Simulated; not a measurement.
The reference is HfC in the rock salt structure (space group Fm-3m, No. 225; relaxed with 0.1 eV smearing).

```
HfC
1.0
    0.00000     2.32568     2.32568
    2.32568     0.00000     2.32568
    2.32568     2.32568     0.00000
C Hf
1 1
Direct
  0.00000   0.00000   0.00000
  0.50000   0.50000   0.50000
```

Cartesian axes are those of the cell as printed.

Calculations: PBE (PAW; 420 eV plane waves; no spin-orbit coupling).

One change was made to it. Results:

```csv
quantity,base,after
pressure,0.0 GPa,-5.1 GPa
space group,Fm-3m (No. 225),Immm (No. 71)
energy relative to the base (free energy F),0 meV/atom,+9.4 meV/atom
```

Question: Name the change that was made.
A) isotropic strain −0.45 %
B) tensor shear ε_yz = −1.37 %
C) biaxial strain +1.53 %, plane normal [110]

Answer: C, biaxial strain +1.53 %, plane normal [110]. For comparison, the energy relative to the base in the other runs: tensor shear ε_yz = −1.37 % gives +5.0 meV/atom; isotropic strain −0.45 % gives +1.7 meV/atom.

In the biaxial case the in-plane lengths were held fixed and the cell height along the plane normal was relaxed, in a doubled cell; the result was then solved in the primitive one. Relaxations can't break the symmetry they start with, and stability was not tested.
